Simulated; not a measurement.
**A computed series for TiAl: response to strain**

The parent structure is TiAl (space group P4/mmm, No. 123; a = 2.824 Å, c = 4.075 Å; relaxed with 0.1 eV smearing). Axes: x, y, z lie along a, b, c of the conventional cell.

Strains are applied to the cell and any free atomic positions relax; under biaxial strain the out-of-plane vector relaxes too.

Computed with plane-wave PAW DFT at the PBE level (unnamed code 420 eV), without spin-orbit coupling, earlier PAW set.

Notes on the quantities. pressure: mean of the normal stresses, compression positive; energy relative to the base: free energy F.

| case | pressure | energy relative to the base | volume per atom | space group |
|---|---|---|---|---|
| base | 0.0 GPa | 0 meV/atom | 16.25 Å³ | P4/mmm (No. 123) |
| biaxial strain +3.36 %, plane normal [001], relaxed out of plane | -3.0 GPa | – | 16.70 Å³ | P4/mmm (No. 123) |
| isotropic strain −1.89 % | 7.2 GPa | +19 meV/atom | 15.34 Å³ | P4/mmm (No. 123) |
| isotropic strain −0.36 % | 1.2 GPa | +0.7 meV/atom | 16.07 Å³ | P4/mmm (No. 123) |
| uniaxial strain ε_yy = +0.75 % | -0.8 GPa | +0.6 meV/atom | 16.37 Å³ | Pmmm (No. 47) |
| tensor shear ε_yz = +2.52 % | 0.4 GPa | +14 meV/atom | 16.24 Å³ | P2/m (No. 10) |

Whether these cells are dynamically stable was not tested. All final runs are without spin polarisation.
